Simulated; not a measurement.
```
CdIn2O4
1.0
    0.00000     4.59533     4.59533
    4.59533     0.00000     4.59533
    4.59533     4.59533     0.00000
In Cd O
4 2 8
Direct
  0.12500   0.12500   0.12500
  0.62500   0.12500   0.12500
  0.12500   0.62500   0.12500
  0.12500   0.12500   0.62500
  0.75000   0.75000   0.75000
  0.50000   0.50000   0.50000
  0.36227   0.36227   0.36227
  0.91320   0.36227   0.36227
  0.36227   0.91320   0.36227
  0.36227   0.36227   0.91320
  0.88773   0.88773   0.88773
  0.33680   0.88773   0.88773
  0.88773   0.33680   0.88773
  0.88773   0.88773   0.33680
```

The cell was generated from a structure type, relaxed within its symmetry, and need not be the phase found at ambient conditions.  

### Question
List the harmonic phonon frequencies (cm⁻¹; finite displacements on a 4×4×4 mesh, DFT at the PBEsol level, k mesh 4×4×4) at q = (0.000, 0.250, 0.250), (0.000, 0.000, -0.500), (0.000, 0.000, 0.250), in fractions of this cell's reciprocal vectors. At Γ leave out the LO-TO shift.

### Answer

- (0.000, 0.250, 0.250): 48, 48, 83, 83, 88, 98, 104, 116, 116, 122, 129, 129, 147, 168, 214, 214, 221, 265, 302, 313, 317, 317, 352, 355, 355, 362, 362, 386, 420, 420, 422, 442, 446, 448, 465, 465, 492, 492, 511, 539, 563, 575
- (0.000, 0.000, -0.500): 56, 56, 79, 79, 79, 103, 109, 109, 128, 138, 138, 162, 162, 163, 188, 208, 208, 260, 306, 306, 318, 347, 347, 354, 354, 355, 381, 381, 425, 425, 425, 430, 430, 465, 470, 470, 487, 487, 525, 535, 566, 571
- (0.000, 0.000, 0.250): 36, 36, 80, 83, 87, 87, 112, 112, 115, 120, 120, 129, 160, 160, 219, 220, 220, 271, 305, 305, 308, 333, 333, 351, 351, 362, 373, 373, 410, 410, 415, 444, 444, 450, 467, 467, 495, 495, 508, 543, 565, 577

The PAW data sets were generated under PBE and serve the other functionals too.
